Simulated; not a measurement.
The starting structures come from a database of crystals and need not be the phases stable at ambient conditions.

 Where the default PAW files enter, the runs use the earlier of the program's two default sets.

Here is the system:

```
CELL_PARAMETERS angstrom
      5.69651     0.00000     0.00000
     -2.84825     4.93332     0.00000
      2.84826     1.64444     2.33556
ATOMIC_POSITIONS crystal
  Ba 0.99972 0.99986 0.00042
  Ti 0.97334 0.48667 0.53999
  O  0.53133 0.02028 0.95762
  O  0.02210 0.51105 0.95762
  O  0.53133 0.51105 0.95762
```

Space group of this cell: R3m. The cell is taken as given; by r2SCAN its mean pressure is -1.8 GPa.

The current runs along the normal of the first two printed vectors, the (001) plane. All runs by the program, plane waves and PAW, without spin-orbit coupling; the base is r2SCAN.

```
run                                                      mean pressure (GPa)  gap (eV)  mid-gap κ (1/Å)
-------------------------------------------------------  -------------------  --------  ---------------
base                                                                    -1.8      2.76            0.379
all lengths scaled by 0.98                                               9.8         …                …
all lengths scaled by 1.02                                             -10.4         …            0.377
lda in place of r2scan                                                  -9.2      2.32            0.350
lengths across the current scaled by 0.98, ions clamped                  5.8      2.88            0.379
lengths across the current scaled by 1.02, ions clamped                 -7.9      2.62            0.378
lengths along the current scaled by 0.97, ions clamped                   3.5      2.81            0.381
lengths along the current scaled by 1.03, ions clamped                  -6.1      2.66            0.377
pbesol in place of r2scan                                               -4.6         …                …
```

### Question
Some entries are withheld; supply them.

### Answer

- all lengths scaled by 0.98, gap (eV): 2.94
- all lengths scaled by 0.98, mid-gap κ (1/Å): 0.380
- all lengths scaled by 1.02, gap (eV): 2.58
- pbesol in place of r2scan, gap (eV): 2.36
- pbesol in place of r2scan, mid-gap κ (1/Å): 0.352
